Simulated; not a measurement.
The slab is cubic HfO2(111), 2x2 cell, 3 O-Hf-O trilayers, lowest trilayer fixed; cell 7.2 x 7.2 Å at 60°; three cation sites carry F and three O sites H, as after HF; about 9 Å thick over its heavy atoms, 12 atoms held. Method: PBE-D3(BJ) (plane waves to 420 eV, PAW). k mesh 2 x 2 x 1. The slab states were run without spin polarisation. No spin-orbit coupling. Slab thickness, cell and mesh are as stated and are not converged limits. Energies are static: no zero-point or thermal part. Relaxed states are local minima reached from one prepared geometry each.

One SnCl4 a cell is brought to cubic HfO2(111) with three F and three H. Relaxed result near the molecule:

| atom | x (Å) | y (Å) | z (Å) |
|---|---|---|---|
| O(1) | 5.546 | 0.816 | 8.726 |
| F(36) | 6.943 | 6.546 | 9.830 |
| F(38) | 5.396 | 3.038 | 10.154 |
| H(39) | 5.477 | 0.731 | 9.705 |
| H(40) | 3.290 | 4.336 | 9.759 |
| H(41) | 7.370 | 4.314 | 9.715 |
| Sn(a0) | 5.870 | 2.641 | 12.664 |
| Cl(a1) | 6.508 | 0.577 | 11.716 |
| Cl(a2) | 3.606 | 3.118 | 12.629 |
| Cl(a3) | 7.284 | 4.417 | 12.128 |
| Cl(a4) | 6.361 | 2.238 | 14.904 |

Q: What is the adsorption energy against the free SnCl4 and the slab before, and how much of it is dispersion?

A: -0.76 eV (negative: bound); the D3 term gives -0.69 eV of it. Shortest hydrogen-bond contact: Cl(a1)...H(39) 2.27 Å (weak).

The cubic phase is not the stable one at low temperature (that is monoclinic); the slab is cut from it, its cell and bottom layer are held, and the free layers may rumple.
